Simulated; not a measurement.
# Habitual settings against a tight run: Sc (Fm-3m, 1 atom in the cell)

Self-consistent single point.

```yaml
crystal:
  lattice:
    - [0.00000, 2.29194, 2.29194]
    - [2.29194, 0.00000, 2.29194]
    - [2.29194, 2.29194, 0.00000]
  atoms:
    - { symbol: Sc, position: [0.00000, 0.00000, 0.00000] }
```

Level of theory: LDA (PW92), default PAW files made with PBE (plane waves).

Base settings: basis.ecutwfc = 420 eV; kpoints.mp_grid.grid = 8 8 8; hamiltonian.xc = lda; hamiltonian.pseudopotentials = {kind: paw} (the program's default PAW files); scf.occupations.method = cold; scf.occupations.width = 0.05 eV.

Tight run (finer mesh or higher cutoff; not a proven limit): basis.ecutwfc: 420 eV → 590 eV; kpoints.mp_grid.grid: 8 8 8 → 11 11 11; scf.convergence.dr2_threshold: default (1e-07 eV) → 1e-09 eV. It gave Fermi level (on the code's own zero) 9.31 eV; pressure -3.90 GPa.

Quick runs, as changes from the base:
- A: the base itself
- B: basis.ecutwfc: 420 eV → 295 eV; hamiltonian.xc: lda → pbesol [PBEsol]
- C: basis.ecutwfc: 420 eV → 335 eV; kpoints.mp_grid.grid: 8 8 8 → 6 6 6; scf.occupations.method: cold → gaussian; scf.occupations.width: 0.05 eV → 0.2 eV

Energies are extrapolated to zero smearing width, which holds to low order in the width alone.

Dashes: energy of B, another energy zero.

† marks runs with another functional, U, potentials or spin treatment: their distance from the tight run is not a convergence error alone.

The count of work is k-points × plane waves × bands × iterations; it is no time. 

Pressures in the table are the program's without its Pulay estimate, at a fixed set of plane waves; the tight run's value above holds the estimate. For B the small difference in pressure is a cancellation between the low cutoff and the change of functional: with the estimate, B gives -1.21 GPa against the tight run's -3.90 GPa.

This is fcc scandium, not the hcp phase that is stable at ambient conditions. The starting cell comes from a database of computed structures (which also holds hypothetical and non-ambient phases and stackings), without a prior relaxation at this level. Its lattice was rescaled by a random factor within 2.5 % of one. In the base run, with a pressure of about -4 GPa the cell is away from its equilibrium volume at this level.

| run | energy less tight (meV/atom) | pressure less tight (GPa) | count of work / tight |
|---|---|---|---|
| A | 2.5 | -0.29 | 0.23 |
| B† | – | 0.13 | 0.14 |
| C | -4.3 | -0.23 | 0.11 |

Among the runs at the tight run's level, the energy misses run from 2.5 to 4.3 meV/atom.

Left out of this page: 2 runs of the series unsound by tests on forces, stress, charge or solver warnings; 1 run of the series with a known weakness of the program.

Keys are those of the program.
